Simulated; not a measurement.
Al on the B site in bulk hexagonal BN (AA'). Calculation: PBE-D3(BJ), PAW (plane waves to 420 eV).

Input:

Input:
```yaml
crystal:
  lattice:
    - [10.02580152, 0.0, 0.0]
    - [-5.01290076, 8.68259884, 0.0]
    - [0.0, 0.0, 13.24201304]
  atoms:
    - { symbol: Al, position: [0.0882101617, 0.1672365507, 0.1278816216] }
    - { symbol: B, position: [0.1614947259, 0.0841269213, 0.3765757667] }
    - { symbol: N, position: [0.080326715, 0.1657231383, 0.3709423823] }
    - { symbol: N, position: [0.168257136, 0.0887293605, 0.1222964999] }
    - { symbol: B, position: [0.0835927943, 0.166284265, 0.6244683682] }
    - { symbol: B, position: [0.1719691306, 0.088924681, 0.8768674294] }
    - { symbol: N, position: [0.0769157941, 0.1656616181, 0.8752004397] }
    - { symbol: N, position: [0.1669349589, 0.0827101896, 0.6246802251] }
    - { symbol: B, position: [0.0783823479, 0.4142844993, 0.1218397937] }
    - { symbol: B, position: [0.1727357819, 0.3337999777, 0.3740437214] }
    - { symbol: N, position: [0.0829052331, 0.4169704756, 0.3754789794] }
    - { symbol: N, position: [0.1601521854, 0.3315619068, 0.123990348] }
    - { symbol: B, position: [0.0841074476, 0.417317545, 0.6254054604] }
    - { symbol: B, position: [0.1723396252, 0.3352064319, 0.8725176031] }
    - { symbol: N, position: [0.0831363749, 0.4171375535, 0.8755093463] }
    - { symbol: N, position: [0.1676940993, 0.3339618689, 0.6249766712] }
    - { symbol: B, position: [0.0843152042, 0.6674452001, 0.1249938565] }
    - { symbol: B, position: [0.1670483589, 0.5832356141, 0.3744070669] }
    - { symbol: N, position: [0.0824534177, 0.6663227676, 0.375351824] }
    - { symbol: N, position: [0.1624601217, 0.576483638, 0.1249066068] }
    - { symbol: B, position: [0.082362362, 0.6659461339, 0.6248420785] }
    - { symbol: B, position: [0.1672278715, 0.5840917586, 0.8754423189] }
    - { symbol: N, position: [0.0834092879, 0.6664045356, 0.874361394] }
    - { symbol: N, position: [0.1671561082, 0.5837942407, 0.6255763253] }
    - { symbol: B, position: [0.0785596179, 0.9184127959, 0.1240297453] }
    - { symbol: B, position: [0.166989247, 0.8327386081, 0.3752992844] }
    - { symbol: N, position: [0.0833779799, 0.917358482, 0.374548171] }
    - { symbol: N, position: [0.1616436419, 0.8276855616, 0.1270111147] }
    - { symbol: B, position: [0.0843134848, 0.9173559714, 0.6248382982] }
    - { symbol: B, position: [0.1661263263, 0.8335673907, 0.8754366399] }
    - { symbol: N, position: [0.0832398751, 0.9172598146, 0.8745272632] }
    - { symbol: N, position: [0.1657070384, 0.8329815256, 0.6252379464] }
    - { symbol: B, position: [0.3308571132, 0.1700010625, 0.1274308798] }
    - { symbol: B, position: [0.4163829899, 0.0831239806, 0.3743482946] }
    - { symbol: N, position: [0.3326965734, 0.1670200443, 0.3748298493] }
    - { symbol: N, position: [0.4110792181, 0.0840545638, 0.1251609557] }
    - { symbol: B, position: [0.3324440513, 0.1666795908, 0.6250439914] }
    - { symbol: B, position: [0.4163364758, 0.0839754893, 0.8747962969] }
    - { symbol: N, position: [0.3341131417, 0.1664661879, 0.8749739485] }
    - { symbol: N, position: [0.4163572574, 0.0823744843, 0.6252238361] }
    - { symbol: B, position: [0.3357033071, 0.4222286304, 0.1223291216] }
    - { symbol: B, position: [0.4157754125, 0.3332191755, 0.3752396553] }
    - { symbol: N, position: [0.3328701038, 0.4158156216, 0.3746130555] }
    - { symbol: N, position: [0.4108908743, 0.331480302, 0.1273609626] }
    - { symbol: B, position: [0.3338619037, 0.4164218049, 0.6254395517] }
    - { symbol: B, position: [0.4175901471, 0.3337788351, 0.8746915512] }
    - { symbol: N, position: [0.3337671845, 0.4168295835, 0.8756158991] }
    - { symbol: N, position: [0.4172881084, 0.3341462538, 0.6246109956] }
    - { symbol: B, position: [0.3323938883, 0.6664894813, 0.1251829031] }
    - { symbol: B, position: [0.4173136864, 0.5836617403, 0.3755309809] }
    - { symbol: N, position: [0.3331263103, 0.665890223, 0.3745711458] }
    - { symbol: N, position: [0.4234681361, 0.5867324351, 0.1241987253] }
    - { symbol: B, position: [0.3331745071, 0.6657777098, 0.6247254065] }
    - { symbol: B, position: [0.4169588166, 0.5831210407, 0.8755929796] }
    - { symbol: N, position: [0.3341554664, 0.6666003883, 0.875201782] }
    - { symbol: N, position: [0.4169383486, 0.582973405, 0.6244621211] }
    - { symbol: B, position: [0.3329328784, 0.9158463409, 0.1254154038] }
    - { symbol: B, position: [0.4168780449, 0.8325657536, 0.3749252342] }
    - { symbol: N, position: [0.3324492098, 0.9164265227, 0.3746798303] }
    - { symbol: N, position: [0.4167979359, 0.8341428061, 0.124629397] }
    - { symbol: B, position: [0.3334975985, 0.9165571749, 0.6243448074] }
    - { symbol: B, position: [0.4163907199, 0.8338993937, 0.8746191437] }
    - { symbol: N, position: [0.3342703067, 0.9167546803, 0.8750387243] }
    - { symbol: N, position: [0.4169718104, 0.8341401544, 0.6254201488] }
    - { symbol: B, position: [0.5824359807, 0.1661523383, 0.1246634394] }
    - { symbol: B, position: [0.666266994, 0.0825931662, 0.3754752907] }
    - { symbol: N, position: [0.5825968662, 0.1669270056, 0.374952295] }
    - { symbol: N, position: [0.6690176215, 0.0799543647, 0.127502724] }
    - { symbol: B, position: [0.5835667153, 0.1659655579, 0.624765212] }
    - { symbol: B, position: [0.666962426, 0.0835869292, 0.8743535341] }
    - { symbol: N, position: [0.5826943046, 0.1667050425, 0.8754614708] }
    - { symbol: N, position: [0.6676331556, 0.0840828488, 0.6251403553] }
    - { symbol: B, position: [0.5834866473, 0.4175342866, 0.1246946984] }
    - { symbol: B, position: [0.666684873, 0.3324551256, 0.3748976085] }
    - { symbol: N, position: [0.5825565453, 0.4157563476, 0.3752153171] }
    - { symbol: N, position: [0.6672283079, 0.3329883749, 0.1253191412] }
    - { symbol: B, position: [0.5828311387, 0.4171593312, 0.6248091668] }
    - { symbol: B, position: [0.6672382662, 0.3339217417, 0.8744813755] }
    - { symbol: N, position: [0.5825209671, 0.4157737552, 0.8752059252] }
    - { symbol: N, position: [0.6664590353, 0.3325881784, 0.6254556587] }
    - { symbol: B, position: [0.5824669368, 0.666452659, 0.1253341862] }
    - { symbol: B, position: [0.6673202076, 0.5843482881, 0.3750825673] }
    - { symbol: N, position: [0.5826124869, 0.6658742343, 0.3753626978] }
    - { symbol: N, position: [0.6659804941, 0.5830732052, 0.125505527] }
    - { symbol: B, position: [0.5826725535, 0.6661525766, 0.6244951522] }
    - { symbol: B, position: [0.667126796, 0.5828149303, 0.8752231484] }
    - { symbol: N, position: [0.5827874982, 0.6659292035, 0.8754584032] }
    - { symbol: N, position: [0.6666837786, 0.5839641296, 0.6254897455] }
    - { symbol: B, position: [0.5832576283, 0.9158957316, 0.1253890969] }
    - { symbol: B, position: [0.6674272712, 0.8331685671, 0.3747928334] }
    - { symbol: N, position: [0.5824570476, 0.9167021529, 0.3750567941] }
    - { symbol: N, position: [0.6691826443, 0.8389020355, 0.1276752204] }
    - { symbol: B, position: [0.5826577134, 0.9168887026, 0.6252933142] }
    - { symbol: B, position: [0.6671835411, 0.8329864475, 0.8753701944] }
    - { symbol: N, position: [0.5837794587, 0.9160845679, 0.8749312114] }
    - { symbol: N, position: [0.6662270651, 0.8331855858, 0.6243869192] }
    - { symbol: B, position: [0.8333926927, 0.172680542, 0.1250325959] }
    - { symbol: B, position: [0.9100061648, 0.0786860049, 0.3743192278] }
    - { symbol: N, position: [0.8323227531, 0.1661481, 0.3751508894] }
    - { symbol: N, position: [0.9122978342, 0.0848464797, 0.1271182887] }
    - { symbol: B, position: [0.8339291481, 0.1665400414, 0.6245461418] }
    - { symbol: B, position: [0.9147562191, 0.0777348024, 0.8724305396] }
    - { symbol: N, position: [0.8324982864, 0.1665403288, 0.8753369718] }
    - { symbol: N, position: [0.9172883018, 0.0829302394, 0.6249395745] }
    - { symbol: B, position: [0.8343206958, 0.4170589681, 0.1251921059] }
    - { symbol: B, position: [0.9175456896, 0.3332996461, 0.3750373309] }
    - { symbol: N, position: [0.8334989401, 0.4161354136, 0.3754837191] }
    - { symbol: N, position: [0.9133720422, 0.3264292782, 0.1248471132] }
    - { symbol: B, position: [0.8326112486, 0.4166002999, 0.6245664109] }
    - { symbol: B, position: [0.9162094852, 0.3335983441, 0.8745179248] }
    - { symbol: N, position: [0.8324311281, 0.4165924044, 0.8751749057] }
    - { symbol: N, position: [0.9171867962, 0.3337032098, 0.6244180109] }
    - { symbol: B, position: [0.8341803863, 0.6666189406, 0.1248383041] }
    - { symbol: B, position: [0.915739355, 0.5831232888, 0.3752352799] }
    - { symbol: N, position: [0.8323686053, 0.6664709231, 0.3748786737] }
    - { symbol: N, position: [0.9166651914, 0.5824474593, 0.1251132912] }
    - { symbol: B, position: [0.8340687777, 0.6676178957, 0.6248150042] }
    - { symbol: B, position: [0.9170957112, 0.583761984, 0.8755970826] }
    - { symbol: N, position: [0.8326067236, 0.666853719, 0.8752476546] }
    - { symbol: N, position: [0.9171061718, 0.5828231953, 0.6252711361] }
    - { symbol: B, position: [0.8326474174, 0.9200410638, 0.1285223168] }
    - { symbol: B, position: [0.9167077899, 0.8335199657, 0.3756673772] }
    - { symbol: N, position: [0.8338772818, 0.9176312862, 0.3752443745] }
    - { symbol: N, position: [0.9170657153, 0.8277651546, 0.1261800561] }
    - { symbol: B, position: [0.8333572946, 0.9172741966, 0.6244916898] }
    - { symbol: B, position: [0.915966518, 0.8331651163, 0.8754818851] }
    - { symbol: N, position: [0.8339933464, 0.9171131397, 0.8744834053] }
    - { symbol: N, position: [0.9161134307, 0.8333665035, 0.6244752873] }
  host:
    repeats: [4, 4, 2]
    atoms:
      - { symbol: B, position: [0.3333333, 0.6666667, 0.25] }
      - { symbol: B, position: [0.6666667, 0.3333333, 0.75] }
      - { symbol: N, position: [0.3333333, 0.6666667, 0.75] }
      - { symbol: N, position: [0.6666667, 0.3333333, 0.25] }
basis:
  ecutwfc: 420
  ecutrho_ratio: 4
  xc_grid: 2
kpoints:
  mp_grid: { grid: [2, 2, 2] }
hamiltonian:
  xc: pbe
  dispersion: d3bj
  pseudopotentials: { kind: paw }
scf:
  n_extra_bands: 20
  occupations: { method: fermi_dirac, width: 0.01 }
relax:
  f_tol: 0.02
  max_steps: 90
checkpoint:
  write: qp0m0.run
  write_every: 1000
output:
  forces: true
```

Output (later SCF tables left out, long numbers rounded):

```
Relaxation: its limit of steps is 90 (relax.max_steps)
WARN dft: RAYON_NUM_THREADS=12 ignored (pool sized by the plan → 12); use --threads N
Pseudopotentials: kind: paw
Pseudopotential: Al, paw, valence charge 3
Pseudopotential: B, paw, valence charge 3
Pseudopotential: N, paw, valence charge 5
Functional definition: PBE
Crystal: 128 atoms, lattice volume = 1152.717 Å³
Basis set: ecut = 420 eV, 22521 PW (Γ), exchange–correlation on 144×144×180 points (8 copies of the dense FFT grid, shifted against one another)
Bands: 276, of which v1, the nominal top of the filled ones, is band 256 counted from 1 (255 counted from 0)
Symmetry: 1 space group operations
Space group: P1 (ITA 1), of the structure as read, at distance tolerance 1.0e-4 Å
k-points: 8
Initial density: superposition of atomic densities (neutral atoms: chi_scale 0, normalization atom), corrected by the library's trained network
Initial wavefunctions: pseudopotential atomic-orbital guess
Eigensolver: davidson
Functional: x = pbe(κ = 0.804, μ = 0.219515), c = pbe(β = 0.066725)
SCF iter   1: F=—  HF=-35101.795427 eV  |F-HF|=—  |Δ(HF+E_count)|=         —  Δρ=2.27e-3  dr2=8.22e-2  ethr=1.77e-3  ⟨swp⟩=6.6  Hψ=10843  notcnv=0
all-band conjugate gradients solve this SCF's bands
preconditioner: auto → Resta (q_TF=auto, 2.383 Å⁻¹)
SCF iter   2: F=—  HF=-35101.818723 eV  |F-HF|=—  |Δ(HF+E_count)|=   2.33e-2  Δρ=1.13e-3  dr2=1.84e-2  ethr=1.61e-5  ⟨swp⟩=3.0  Hψ=4647  notcnv=0  defer=72
SCF iter   3: F=—  HF=-35101.827847 eV  |F-HF|=—  |Δ(HF+E_count)|=   9.12e-3  Δρ=3.02e-4  dr2=1.90e-3  ethr=3.59e-6  ⟨swp⟩=2.6  Hψ=3966  notcnv=0  defer=72
SCF iter   4: F=—  HF=-35101.827332 eV  |F-HF|=—  |Δ(HF+E_count)|=   5.15e-4  Δρ=1.10e-4  dr2=2.48e-4  ethr=3.72e-7  ⟨swp⟩=2.0  Hψ=4056  notcnv=0  defer=72
SCF iter   5: F=—  HF=-35101.827351 eV  |F-HF|=—  |Δ(HF+E_count)|=   1.88e-5  Δρ=3.34e-5  dr2=1.93e-5  ethr=4.84e-8  ⟨swp⟩=2.0  Hψ=3990  notcnv=0  defer=72
SCF iter   6: F=-35101.827354 eV  HF=-35101.827357 eV  |F-HF|=2.66e-6  |Δ(HF+E_count)|=   5.69e-6  Δρ=1.91e-5  dr2=4.55e-6  ethr=1.95e-9  ⟨swp⟩=4.0  Hψ=7636  notcnv=0
SCF 1 converged in 6 iterations: F = -35101.827354 eV  dr2 = 4.55e-6
relax step   1: F+E_penalty+E_count = -35101.82735397 eV  Δ(F+E_penalty+E_count) = +0.000e0 eV  max|allowed force component| = 2.163e1 eV/Å  Δτ_max = 0.0000 Å  (6 SCF iters, dr2 threshold 1.00e-5 eV, accepted)
[...]
  atom 119  N      0.00005347     0.00015645    -0.00065222
  atom 120  N      0.00003174     0.00007533     0.00084144
  atom 121  B      0.00169710     0.00142020    -0.00056918
  atom 122  B      0.00000289    -0.00216997     0.00269920
  atom 123  N     -0.00012875     0.00011050    -0.00201341
  atom 124  N      0.00024717    -0.00105958     0.00134962
  atom 125  B     -0.00000683    -0.00010071    -0.00078077
  atom 126  B      0.00006067     0.00073027     0.00080141
  atom 127  N     -0.00020320    -0.00022162    -0.00066545
  atom 128  N     -0.00012403    -0.00000481     0.00082866
  max |Σ_I F_I| component: 9.49e-5 eV/Å
--- Band table ---
  band table: none
--- Relaxed structure (10 steps of the walk, 10 accepted, 0 SCFs on fresh bases) ---
  F+E_penalty+E_count = -35111.08199347 eV   max|allowed force component| = 4.967e-3 eV/Å
  atoms:
    - { symbol: Al, position: [0.083005, 0.166673, 0.200486] }
    - { symbol: B, position: [0.168340, 0.081388, 0.374386] }
    - { symbol: N, position: [0.083161, 0.166565, 0.359706] }
    - { symbol: N, position: [0.177551, 0.072120, 0.154132] }
    - { symbol: B, position: [0.083164, 0.166606, 0.625239] }
    - { symbol: B, position: [0.166221, 0.083362, 0.874505] }
    - { symbol: N, position: [0.082909, 0.166674, 0.875202] }
    - { symbol: N, position: [0.166478, 0.083292, 0.624407] }
    - { symbol: B, position: [0.085480, 0.422535, 0.131729] }
    - { symbol: B, position: [0.168341, 0.336903, 0.374462] }
    - { symbol: N, position: [0.083151, 0.416724, 0.379237] }
    - { symbol: N, position: [0.177580, 0.355874, 0.154294] }
    - { symbol: B, position: [0.083133, 0.416656, 0.625079] }
    - { symbol: B, position: [0.166221, 0.333299, 0.874521] }
    - { symbol: N, position: [0.082908, 0.416632, 0.873452] }
    - { symbol: N, position: [0.166478, 0.333235, 0.624427] }
    - { symbol: B, position: [0.082557, 0.666475, 0.112436] }
    - { symbol: B, position: [0.166808, 0.583866, 0.377782] }
    - { symbol: N, position: [0.083202, 0.666573, 0.377590] }
    - { symbol: N, position: [0.166489, 0.585572, 0.111813] }
    - { symbol: B, position: [0.083143, 0.666596, 0.625220] }
    - { symbol: B, position: [0.166210, 0.583283, 0.872251] }
    - { symbol: N, position: [0.082878, 0.666659, 0.871694] }
    - { symbol: N, position: [0.166489, 0.583263, 0.624754] }
    - { symbol: B, position: [0.085469, 0.913343, 0.131628] }
    - { symbol: B, position: [0.166809, 0.832887, 0.377724] }
    - { symbol: N, position: [0.083154, 0.916375, 0.379130] }
    - { symbol: N, position: [0.166487, 0.831309, 0.111775] }
    - { symbol: B, position: [0.083133, 0.916525, 0.625056] }
    - { symbol: B, position: [0.166210, 0.833368, 0.872238] }
    - { symbol: N, position: [0.082908, 0.916716, 0.873426] }
    - { symbol: N, position: [0.166489, 0.833274, 0.624737] }
    - { symbol: B, position: [0.336328, 0.164200, 0.131626] }
    - { symbol: B, position: [0.416843, 0.082921, 0.377723] }
    - { symbol: N, position: [0.333353, 0.166575, 0.379127] }
    - { symbol: N, position: [0.418362, 0.083182, 0.111776] }
    - { symbol: B, position: [0.333245, 0.166637, 0.625055] }
    - { symbol: B, position: [0.416216, 0.083374, 0.872239] }
    - { symbol: N, position: [0.332867, 0.166676, 0.873433] }
    - { symbol: N, position: [0.416496, 0.083281, 0.624737] }
    - { symbol: B, position: [0.336327, 0.422537, 0.131683] }
    - { symbol: B, position: [0.417113, 0.333528, 0.378289] }
    - { symbol: N, position: [0.333355, 0.416720, 0.379186] }
    - { symbol: N, position: [0.416354, 0.333381, 0.130881] }
    - { symbol: B, position: [0.333245, 0.416657, 0.625067] }
    - { symbol: B, position: [0.416182, 0.333312, 0.873760] }
    - { symbol: N, position: [0.332866, 0.416632, 0.873449] }
    - { symbol: N, position: [0.416497, 0.333272, 0.624907] }
    - { symbol: B, position: [0.333270, 0.667275, 0.109673] }
    - { symbol: B, position: [0.416845, 0.583864, 0.377769] }
    - { symbol: N, position: [0.333193, 0.666597, 0.376351] }
    - { symbol: N, position: [0.418355, 0.585578, 0.111785] }
    - { symbol: B, position: [0.333170, 0.666618, 0.625039] }
    - { symbol: B, position: [0.416215, 0.583283, 0.872248] }
    - { symbol: N, position: [0.332893, 0.666643, 0.870613] }
    - { symbol: N, position: [0.416496, 0.583264, 0.624749] }
    - { symbol: B, position: [0.333271, 0.916398, 0.109658] }
    - { symbol: B, position: [0.416507, 0.833224, 0.375670] }
    - { symbol: N, position: [0.333193, 0.916537, 0.376304] }
    - { symbol: N, position: [0.416312, 0.833357, 0.107094] }
    - { symbol: B, position: [0.333170, 0.916600, 0.625028] }
    - { symbol: B, position: [0.416243, 0.833342, 0.870599] }
    - { symbol: N, position: [0.332893, 0.916691, 0.870608] }
    - { symbol: N, position: [0.416497, 0.833273, 0.624596] }
    - { symbol: B, position: [0.583196, 0.167113, 0.112438] }
    - { symbol: B, position: [0.665864, 0.082923, 0.377784] }
    - { symbol: N, position: [0.583156, 0.166528, 0.377590] }
    - { symbol: N, position: [0.664098, 0.083180, 0.111819] }
    - { symbol: B, position: [0.583174, 0.166627, 0.625220] }
    - { symbol: B, position: [0.666302, 0.083374, 0.872241] }
    - { symbol: N, position: [0.582925, 0.166707, 0.871692] }
    - { symbol: N, position: [0.666506, 0.083281, 0.624754] }
    - { symbol: B, position: [0.582586, 0.416494, 0.121786] }
    - { symbol: B, position: [0.666495, 0.333206, 0.377487] }
    - { symbol: N, position: [0.583194, 0.416569, 0.377820] }
    - { symbol: N, position: [0.666423, 0.333568, 0.119208] }
    - { symbol: B, position: [0.583207, 0.416628, 0.625380] }
    - { symbol: B, position: [0.666245, 0.333348, 0.872976] }
    - { symbol: N, position: [0.582882, 0.416662, 0.872990] }
    - { symbol: N, position: [0.666500, 0.333278, 0.625082] }
    - { symbol: B, position: [0.583190, 0.666480, 0.112413] }
    - { symbol: B, position: [0.666496, 0.583233, 0.377480] }
    - { symbol: N, position: [0.583158, 0.666571, 0.377600] }
    - { symbol: N, position: [0.666419, 0.583252, 0.119186] }
    - { symbol: B, position: [0.583174, 0.666596, 0.625220] }
    - { symbol: B, position: [0.666245, 0.583339, 0.872974] }
    - { symbol: N, position: [0.582925, 0.666660, 0.871692] }
    - { symbol: N, position: [0.666500, 0.583270, 0.625079] }
    - { symbol: B, position: [0.582394, 0.916399, 0.109677] }
    - { symbol: B, position: [0.665865, 0.832885, 0.377773] }
    - { symbol: N, position: [0.583133, 0.916537, 0.376354] }
    - { symbol: N, position: [0.664092, 0.831316, 0.111791] }
    - { symbol: B, position: [0.583152, 0.916600, 0.625039] }
    - { symbol: B, position: [0.666302, 0.833369, 0.872238] }
    - { symbol: N, position: [0.582942, 0.916692, 0.870604] }
    - { symbol: N, position: [0.666506, 0.833274, 0.624749] }
    - { symbol: B, position: [0.827134, 0.164189, 0.131738] }
    - { symbol: B, position: [0.912825, 0.081388, 0.374470] }
    - { symbol: N, position: [0.833006, 0.166580, 0.379242] }
    - { symbol: N, position: [0.893791, 0.072088, 0.154313] }
    - { symbol: B, position: [0.833113, 0.166637, 0.625079] }
    - { symbol: B, position: [0.916284, 0.083363, 0.874509] }
    - { symbol: N, position: [0.832953, 0.166677, 0.873440] }
    - { symbol: N, position: [0.916535, 0.083292, 0.624426] }
    - { symbol: B, position: [0.833181, 0.416489, 0.121822] }
    - { symbol: B, position: [0.916199, 0.333531, 0.378371] }
    - { symbol: N, position: [0.833158, 0.416571, 0.377862] }
    - { symbol: N, position: [0.916297, 0.333373, 0.130961] }
    - { symbol: B, position: [0.833142, 0.416628, 0.625390] }
    - { symbol: B, position: [0.916272, 0.333312, 0.873764] }
    - { symbol: N, position: [0.832922, 0.416662, 0.872987] }
    - { symbol: N, position: [0.916497, 0.333273, 0.624929] }
    - { symbol: B, position: [0.833177, 0.667086, 0.121788] }
    - { symbol: B, position: [0.916523, 0.583234, 0.377487] }
    - { symbol: N, position: [0.833160, 0.666534, 0.377823] }
    - { symbol: N, position: [0.916101, 0.583248, 0.119208] }
    - { symbol: B, position: [0.833142, 0.666563, 0.625380] }
    - { symbol: B, position: [0.916236, 0.583339, 0.872975] }
    - { symbol: N, position: [0.832922, 0.666701, 0.872981] }
    - { symbol: N, position: [0.916492, 0.583270, 0.625082] }
    - { symbol: B, position: [0.827132, 0.913343, 0.131694] }
    - { symbol: B, position: [0.916201, 0.832615, 0.378295] }
    - { symbol: N, position: [0.833009, 0.916374, 0.379195] }
    - { symbol: N, position: [0.916289, 0.833318, 0.130885] }
    - { symbol: B, position: [0.833113, 0.916525, 0.625067] }
    - { symbol: B, position: [0.916272, 0.833401, 0.873748] }
    - { symbol: N, position: [0.832953, 0.916717, 0.873431] }
    - { symbol: N, position: [0.916497, 0.833273, 0.624907] }
```
